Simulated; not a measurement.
# A computed series for CdIn2Te4: response to strain

Base system: CdIn2Te4 (space group I-4, No. 82; a = 6.234 Å, c = 12.420 Å). Axes: x, y, z lie along a, b, c of the conventional cell.

Strains are applied to the cell and any free atomic positions relax.

Computed with PBEsol (PAW; 420 eV plane waves; no SOC).

Notes on the quantities. energy relative to the base: free energy F.

```csv
change,electron mass,energy relative to the base,volume per atom
base,"0.12 mₑ along c, 0.073 mₑ across (at Γ)",0 meV/atom,34.47 Å³
uniaxial strain ε_zz = −3.00 %,"0.14 mₑ along z, 0.071 mₑ across (at Γ)",+4.0 meV/atom,33.44 Å³
uniaxial strain ε_zz = −2.25 %,"0.14 mₑ along z, 0.071 mₑ across (at Γ)",+2.2 meV/atom,33.70 Å³
uniaxial strain ε_zz = −1.50 %,"0.13 mₑ along z, 0.072 mₑ across (at Γ)",+1.0 meV/atom,33.96 Å³
uniaxial strain ε_zz = −0.75 %,"0.13 mₑ along z, 0.073 mₑ across (at Γ)",+0.2 meV/atom,34.22 Å³
```

Spin-orbit coupling, missing from the scalar runs, can matter with Te. The levels and masses belong to the bands next to the band gap. Masses are band curvatures over ±0.01 Å⁻¹ around the edge. Whether these cells are dynamically stable was not tested.
